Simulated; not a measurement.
Competing configurations of Sn on the Ga site in beta Ga2O3, charge +1, each relaxed. Neighbours of the defect centre in Å:

A. started at the Ga(2) site: O 2.05, O 2.05, O 2.05, O 2.10, O 2.13, O 2.13
B. started at the Ga(1) site: O 1.95, O 1.96, O 1.96, O 1.98

Calculation: PBE, PAW (plane waves to 420 eV). Set-up: 160-site cell; Γ-point k-points; host gap 2.00 eV; charged states image-corrected; no spin–orbit coupling; zone-centre errors of half an eV possible; flagged in the runs: for some of the defects a host whose relaxation on this sampling wasn't shown to rest, zone-centre sampling.

A is the lowest of those found; B lies 0.94 eV above it.
